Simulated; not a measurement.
zinc blende InP, (001) cell, strained to InP +1.0% (held in plane at the lattice of InP strained by +1 %): strain +1.03 and +1.03 % in plane, -1.11 % along the normal after relaxing.

```yaml
crystal:
  lattice:
    - [4.25690, 0.00000, 0.00000]
    - [0.00000, 4.25690, 0.00000]
    - [0.00000, 0.00000, 5.89294]
  atoms:
    - { symbol: In, position: [0.00000, 0.00000, 0.00000] }
    - { symbol: P, position: [0.50000, 0.00000, 0.25000] }
    - { symbol: In, position: [0.50000, 0.50000, 0.50000] }
    - { symbol: P, position: [0.00000, 0.50000, 0.75000] }
```

Methods: PBE (plane waves to 420 eV, PAW); r2SCAN (plane waves to 500 eV, PAW); PBE with spin-orbit coupling (plane waves to 420 eV, PAW); HSE06 (plane waves to 420 eV, PAW); HSE06 with spin-orbit coupling (plane waves to 420 eV, PAW). Geometries and values that name no level are of the first. Values not marked SOC have no spin–orbit coupling; PBE gaps are too small against experiment. Its k-point mesh 7×7×5, Fermi–Dirac width 0.01 eV. HSE06 ran on meshes of its own (5×5×4, 4×4×3); its edges and gaps are taken over the mesh and over extra points off it, mostly where PBE has its edges.

All levels ran on one geometry.

```json
[
 {"level": "PBE", "mesh": "7×7×5", "gap (eV)": "0.33", "valence edge over the mean potential (eV)": "3.19", "conduction edge (eV)": "3.52"},
 {"level": "r2SCAN", "mesh": "7×7×5", "gap (eV)": "0.75", "valence edge over the mean potential (eV)": "3.01", "conduction edge (eV)": "3.77"},
 {"level": "HSE06", "mesh": "5×5×4", "gap (eV)": "1.06", "valence edge over the mean potential (eV)": "2.79", "conduction edge (eV)": "3.85"},
 {"level": "PBE+SOC", "mesh": "7×7×5", "gap (eV)": "0.32", "valence edge over the mean potential (eV)": "3.20", "conduction edge (eV)": "3.52"},
 {"level": "HSE06+SOC", "mesh": "4×4×3", "gap (eV)": "1.05", "valence edge over the mean potential (eV)": "2.81", "conduction edge (eV)": "3.86"}
]
```
